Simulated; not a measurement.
CaS (Fm-3m), PBEsol, rigid bands: N_v = 5.36e19 cm⁻³ at 300 K and a hole conductivity mass of 0.803 mₑ.

Q: For 1e17 holes per cm³ at 300 K, place the Fermi level, estimate the Seebeck coefficient of a parabolic band with constant τ, and give mobility and conductivity for τ = 20 fs.

A: The level lies k_BT ln(N_v/p) = 0.162 eV above the valence-band maximum. S ≈ +(k_B/e)[ln(N_v/p) + 5/2] = 757 μV/K, against 751 μV/K from the full bands (mean over directions). μ = eτ/m = 43.8 cm²/(V·s) and σ = peμ = 0.702 S/cm. τ is assumed, not computed.

Band transport and this doping are assumed; polarons and phonon drag are left out. Spin-orbit coupling is left out; where it splits the top of the valence band, N_v and the p-type Seebeck coefficient come out somewhat high without it.
